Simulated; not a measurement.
Input and output of a self-consistent single point for LiCuS2 (Pnnm, 8 atoms in the cell) (unnamed code).

Level of theory: PBEsol+U, PAW files made with PBE (plane waves; the unnamed code).

```xyz
8
Lattice="5.9655 0.0000 0.0000 0.0000 6.6546 0.0000 0.0000 0.0000 3.3750" Properties=species:S:1:pos:R:3 pbc="T T T"
Li     0.0000     3.3273     1.6875
Li     2.9828     0.0000     0.0000
Cu     0.0000     0.0000     0.0000
Cu     2.9828     3.3273     1.6875
S      1.0980     5.6834     1.6875
S      4.8675     0.9712     1.6875
S      4.0808     4.2985     0.0000
S      1.8848     2.3561     0.0000
```

Reference input (self-consistent single point, DFT, PBEsol, plane waves, PAW files made with PBE): basis.ecutwfc = 30.9 Ry; kpoints.mp_grid.grid = 3 3 5; hamiltonian.xc = pbesol; hamiltonian.pseudopotentials = {kind: paw} (the program's default PAW files); scf.occupations.method = fixed. This run's input differs from it in these lines:

Unnamed-code input:
```diff
@@ -21,2 +21,6 @@
   pseudopotentials: { paw: { folder: ./paw }, kind: paw }
+  hubbard:
+    sites:
+      - { species: Cu, l: d, u_eff: 6.0 }
+    projectors: ortho-atomic
 scf:
```

Output, abridged:

```
SCF iter   1: F=—  HF=-17125.516877 eV  |F-HF|=—  |Δ(HF+E_count)|=         —  Δρ=3.71e-2  dr2=1.26e0  ethr=1.83e-3  ⟨swp⟩=1.0  Hψ=2415  notcnv=0  defer=57
all-band conjugate gradients solve this SCF's bands
preconditioner: auto → Resta (q_TF=auto, 2.437 Å⁻¹)
SCF iter   2: F=—  HF=-17125.560596 eV  |F-HF|=—  |Δ(HF+E_count)|=   4.37e-2  Δρ=3.21e-2  dr2=8.58e-1  ethr=1.83e-3  ⟨swp⟩=2.3  Hψ=748  notcnv=0  defer=72
   [... lines left out ...]
SCF iter   7: F=—  HF=-17125.581966 eV  |F-HF|=—  |Δ(HF+E_count)|=   1.44e-6  Δρ=3.95e-4  dr2=1.48e-4  ethr=1.23e-6  ⟨swp⟩=2.0  Hψ=788  notcnv=0  defer=72
SCF iter   8: F=—  HF=-17125.581969 eV  |F-HF|=—  |Δ(HF+E_count)|=   3.43e-6  Δρ=3.13e-5  dr2=1.01e-6  ethr=2.17e-7  ⟨swp⟩=2.8  Hψ=737  notcnv=0  defer=52
SCF iter   9: F=—  HF=-17125.581958 eV  |F-HF|=—  |Δ(HF+E_count)|=   1.12e-5  Δρ=5.02e-6  dr2=3.28e-8  ethr=1.47e-10  ⟨swp⟩=13.2  Hψ=3347  notcnv=0
SCF iter  10: F=-17125.581958 eV  HF=-17125.581958 eV  |F-HF|=2.91e-10  |Δ(HF+E_count)|=   1.64e-8  Δρ=1.10e-6  dr2=1.37e-9  ethr=4.82e-11  ⟨swp⟩=2.1  Hψ=1652  notcnv=0
SCF 1 converged in 10 iterations: F = -17125.581958 eV  dr2 = 1.37e-9
Free energy (F): -17125.581958 eV
Internal energy: -17125.581958 eV  (E = F + TS)
E sigma→0 (E₀):  -17125.581958 eV
Fermi energy:    6.030442 eV
--- Forces (eV/Å), atoms counted from 1 ---
  atom   1  Li     0.00000000     0.00000000     0.00000000
  atom   2  Li     0.00000000     0.00000000     0.00000000
  atom   3  Cu    -0.00000000     0.00000000    -0.00000000
  atom   4  Cu    -0.00000000     0.00000000     0.00000000
  atom   5  S     -0.18137779     0.12275917     0.00000000
  atom   6  S      0.18137779    -0.12275917    -0.00000000
  atom   7  S     -0.18137779    -0.12275917    -0.00000000
  atom   8  S      0.18137779     0.12275917     0.00000000
--- Stress (GPa, compression-positive) ---
       -3.158982      -0.000000      -0.000000
       -0.000000      -2.517432      -0.000000
       -0.000000      -0.000000      -1.305233
  P = ⅓ Tr σ = -2.3272 GPa (-23.272 kbar)
  The stress holds the Pulay correction. Without it, at fixed plane waves, as pw.x and ABINIT print it: P = -2.3618 GPa
Occupation matrices written to occupation_matrices
```

The run converged in 10 iterations. Against the reference run the pressure goes from -2.88 to -2.33 GPa, the largest force goes from 0.202 to 0.219 eV/Å and the gap on the mesh goes from 0.559 to 0.436 eV.

The starting cell comes from a database of computed structures (which also holds hypothetical and non-ambient phases and stackings), without a prior relaxation at this level. Spin polarisation is off. The U value is a test value, and with U on an open shell several self-consistent states can exist. The unnamed code's pressure includes its estimate of the finite-basis (Pulay) stress.
